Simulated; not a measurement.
Consider this model of molten Ti₂₀O₃₈. The frame is taken from the liquid, at a set temperature of 2600 K (mean kinetic temperature of the stretch 2568 K), run with the CHGNet potential and a short-range wall. O atoms were pushed apart under 1.9 Å during the dynamics, to hinder bonds among them. The volume is set by the preparation, not predicted. It is a model cell: composition and starting density were chosen by hand, and all elements were melted together. Formal charges leave 4 electrons over. Levels lie close to the Fermi energy in this frame, and no moments were tried. The stretch lasted under a few ps.

```yaml
crystal:
  lattice:
    - [8.75069, 0.00000, 0.00000]
    - [0.00000, 8.75069, 0.00000]
    - [0.00000, 0.00000, 8.75069]
  atoms:
    - { symbol: Ti, position: [0.89001, 0.20690, 0.08426] }
    - { symbol: Ti, position: [0.80972, 0.10142, 0.40285] }
    - { symbol: Ti, position: [0.24875, 0.67449, 0.02689] }
    - { symbol: Ti, position: [0.81875, 0.66654, 0.65903] }
    - { symbol: Ti, position: [0.64105, 0.82116, 0.25386] }
    - { symbol: Ti, position: [0.29856, 0.89878, 0.80619] }
    - { symbol: Ti, position: [0.86397, 0.62463, 0.03839] }
    - { symbol: Ti, position: [0.62276, 0.82634, 0.93437] }
    - { symbol: Ti, position: [0.50940, 0.42784, 0.15134] }
    - { symbol: Ti, position: [0.59659, 0.92146, 0.60464] }
    - { symbol: Ti, position: [0.14334, 0.90626, 0.24057] }
    - { symbol: Ti, position: [0.32604, 0.68345, 0.46674] }
    - { symbol: Ti, position: [0.60914, 0.33300, 0.54116] }
    - { symbol: Ti, position: [0.27316, 0.25755, 0.36172] }
    - { symbol: Ti, position: [0.89012, 0.47086, 0.38556] }
    - { symbol: Ti, position: [0.57908, 0.22155, 0.82512] }
    - { symbol: Ti, position: [0.14277, 0.39054, 0.09864] }
    - { symbol: Ti, position: [0.36941, 0.08212, 0.04927] }
    - { symbol: Ti, position: [0.01822, 0.18060, 0.75799] }
    - { symbol: Ti, position: [0.19157, 0.49399, 0.69219] }
    - { symbol: O, position: [0.85138, 0.27537, 0.85750] }
    - { symbol: O, position: [0.61437, 0.98636, 0.36448] }
    - { symbol: O, position: [0.12858, 0.74711, 0.36795] }
    - { symbol: O, position: [0.74714, 0.32025, 0.33617] }
    - { symbol: O, position: [0.36481, 0.89640, 0.56430] }
    - { symbol: O, position: [0.15277, 0.52602, 0.89528] }
    - { symbol: O, position: [0.31238, 0.55332, 0.17660] }
    - { symbol: O, position: [0.65499, 0.00145, 0.84921] }
    - { symbol: O, position: [0.29670, 0.03792, 0.31858] }
    - { symbol: O, position: [0.78527, 0.46387, 0.56251] }
    - { symbol: O, position: [0.61226, 0.12539, 0.59871] }
    - { symbol: O, position: [0.50541, 0.40420, 0.70052] }
    - { symbol: O, position: [0.10327, 0.20528, 0.97533] }
    - { symbol: O, position: [0.20156, 0.93726, 0.02536] }
    - { symbol: O, position: [0.49026, 0.90853, 0.08453] }
    - { symbol: O, position: [0.80506, 0.90719, 0.57023] }
    - { symbol: O, position: [0.33022, 0.28214, 0.11712] }
    - { symbol: O, position: [0.96791, 0.20021, 0.49151] }
    - { symbol: O, position: [0.58003, 0.62557, 0.11328] }
    - { symbol: O, position: [0.81229, 0.62084, 0.27445] }
    - { symbol: O, position: [0.88251, 0.41720, 0.14442] }
    - { symbol: O, position: [0.52707, 0.36979, 0.97050] }
    - { symbol: O, position: [0.82381, 0.58304, 0.83405] }
    - { symbol: O, position: [0.78212, 0.81014, 0.05656] }
    - { symbol: O, position: [0.04086, 0.56611, 0.56936] }
    - { symbol: O, position: [0.73603, 0.12520, 0.13881] }
    - { symbol: O, position: [0.31148, 0.48173, 0.48952] }
    - { symbol: O, position: [0.07135, 0.00468, 0.76547] }
    - { symbol: O, position: [0.39462, 0.10744, 0.83667] }
    - { symbol: O, position: [0.46916, 0.28276, 0.36606] }
    - { symbol: O, position: [0.07494, 0.40822, 0.30088] }
    - { symbol: O, position: [0.31747, 0.68478, 0.69837] }
    - { symbol: O, position: [0.63559, 0.74163, 0.72373] }
    - { symbol: O, position: [0.43394, 0.73599, 0.91951] }
    - { symbol: O, position: [0.00078, 0.06327, 0.22680] }
    - { symbol: O, position: [0.55068, 0.69539, 0.43996] }
    - { symbol: O, position: [0.17679, 0.29515, 0.67464] }
    - { symbol: O, position: [0.04408, 0.70142, 0.10266] }
```

Level of theory: PBE, scalar-relativistic without spin-orbit coupling (plane waves to 420 eV, PAW). Sampling: one k-point at (1/4, 1/4, 1/4); Fermi-Dirac width 0.1 eV; no spin polarisation. One k-point is coarse where levels lie close to the Fermi energy, as here: forces can move by some tenths of an eV/Å on a denser mesh.

### Question
What static pressure (without the ions' kinetic part) does the frame have on this sampling and cutoff?

### Answer
7.68 GPa

### Question
Which atoms bear the largest forces, and how large is the r.m.s. force component?

### Answer
O48 (5.92 eV/Å along [0.35, -0.94, -0.01]), O46 (4.98 eV/Å along [-0.86, -0.49, 0.14]), O51 (4.81 eV/Å along [0.89, -0.46, -0.03]), O31 (4.73 eV/Å along [0.17, 0.98, 0.10]), Ti1 (4.47 eV/Å along [0.63, 0.44, -0.64]), O41 (4.37 eV/Å along [0.21, -0.07, -0.97]), Ti19 (4.35 eV/Å along [-0.12, 0.96, -0.24]), Ti7 (4.21 eV/Å along [0.15, -0.68, 0.71]). The r.m.s. component is 1.69 eV/Å.
